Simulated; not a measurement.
Model: alpha-Al2O3(0001), fully hydroxylated, (sqrt3 x sqrt3)R30 cell, 3 oxygen layers, lowest OH layer fixed; cell 8.3 x 8.3 Å at 120°; about 4 Å thick over its heavy atoms, 18 atoms held. All values below come from PBE-D3(BJ) (plane waves to 420 eV, PAW). k mesh 1 x 1 x 1. The slab states were run without spin polarisation. Results hold for this slab, coverage and mesh. All energies are electronic energies at 0 K, without vibrations. Relaxed states are local minima reached from one prepared geometry each.

End state of this step: H2O attacks the fragment of SiH4 (twice exchanged) and H2 forms. Atoms near the product:

```
atom     x (Å)  y (Å)  z (Å)
------  ------  -----  -----
O(0)    -6.395  5.386  6.218
O(5)    -8.726  4.223  6.210
O(8)    -6.421  2.799  6.145
H(52)   -5.948  0.098  7.013
H(53)   -8.373  4.569  7.043
H(54)   -8.765  1.149  7.058
H(55)   -4.673  2.060  6.008
H(56)   -6.557  3.001  7.080
Si(a0)  -2.967  3.465  7.436
H(a2)   -2.307  4.419  8.376
H(a3)   -6.206  3.096  9.097
O(c0)   -3.717  2.428  8.462
H(c1)   -6.957  3.162  9.139
H(c2)   -4.000  1.647  7.931
```

Task: What energy does it take to move H2 into the gas, one a cell, with the surface relaxed behind it, and what are its closest contacts before it leaves?

Result: 0.12 eV. Its closest contact to the surface is H(a3) to H(56) at 2.05 Å.
